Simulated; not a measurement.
Starting structure for Al on the 1x1 (111) surface of fcc Au (the real clean face reconstructs), one in a 2x2 cell, started at the site 'hollow Au-Au-Au over Au at depth 4.8 Å'.

```yaml
crystal:
  lattice:
    - [5.87918, 0.00000, 0.00000]
    - [-2.93959, 5.09152, 0.00000]
    - [0.00000, 0.00000, 26.50000]
  atoms:
    - { symbol: Au, position: [0.16667, 0.33333, 0.36414] }
    - { symbol: Au, position: [0.16667, 0.83333, 0.36414] }
    - { symbol: Au, position: [0.66667, 0.33333, 0.36414] }
    - { symbol: Au, position: [0.66667, 0.83333, 0.36414] }
    - { symbol: Au, position: [0.33333, 0.16667, 0.45529] }
    - { symbol: Au, position: [0.33333, 0.66667, 0.45529] }
    - { symbol: Au, position: [0.83333, 0.16667, 0.45529] }
    - { symbol: Au, position: [0.83333, 0.66667, 0.45529] }
    - { symbol: Au, position: [0.00000, 0.00000, 0.54471] }
    - { symbol: Au, position: [0.00000, 0.50000, 0.54471] }
    - { symbol: Au, position: [0.50000, 0.00000, 0.54471] }
    - { symbol: Au, position: [0.50000, 0.50000, 0.54471] }
    - { symbol: Au, position: [0.16667, 0.33333, 0.63586] }
    - { symbol: Au, position: [0.16667, 0.83333, 0.63586] }
    - { symbol: Au, position: [0.66667, 0.33333, 0.63586] }
    - { symbol: Au, position: [0.66667, 0.83333, 0.63586] }
    - { symbol: Al, position: [0.33333, 0.16667, 0.71209] }
```

The numbers are results of PBE (plane waves to 420 eV, PAW), not measurements.

Model: 17-atom slab, 7.2 Å thick at the start under the adsorbate (thin: gaps and levels are the slab's own), 6x6x1 mesh, Fermi-Dirac 0.1 eV, dipole correction, 8 atoms held, the rest relaxed; held to the start's symmetry, so lower structures may exist; no spin, no spin-orbit, no U, no dispersion correction. Held atoms (counted from 1): 1, 2, 3, 4, 5, 6, 7, 8.

Q: Which atoms move most when this structure relaxes, how far, and what energy is gained?

A: the energy falls by 0.11 eV. At the end it is bonded to 3 Au. In PBE it is, or lies within 0.03 eV of, the lowest of the starts that converged. Moves over a fifth of the largest (Å, atoms counted from 1):

```json
[
 {"atom": "Al17", "Δx": "0.00", "Δy": "0.00", "Δz": "-0.18"},
 {"atom": "Au13", "Δx": "-0.04", "Δy": "0.03", "Δz": "0.04"},
 {"atom": "Au14", "Δx": "0.00", "Δy": "-0.05", "Δz": "0.04"},
 {"atom": "Au15", "Δx": "0.04", "Δy": "0.03", "Δz": "0.04"},
 {"atom": "Au16", "Δx": "0.00", "Δy": "0.00", "Δz": "0.05"}
]
```

Path of the relaxation:

```tsv
step	E − E_final (eV)	largest force component (eV/Å)
1	0.106	0.729
2	0.030	0.435
3	0.009	0.336
4	0.000	0.004
5	0.000	0.004
```
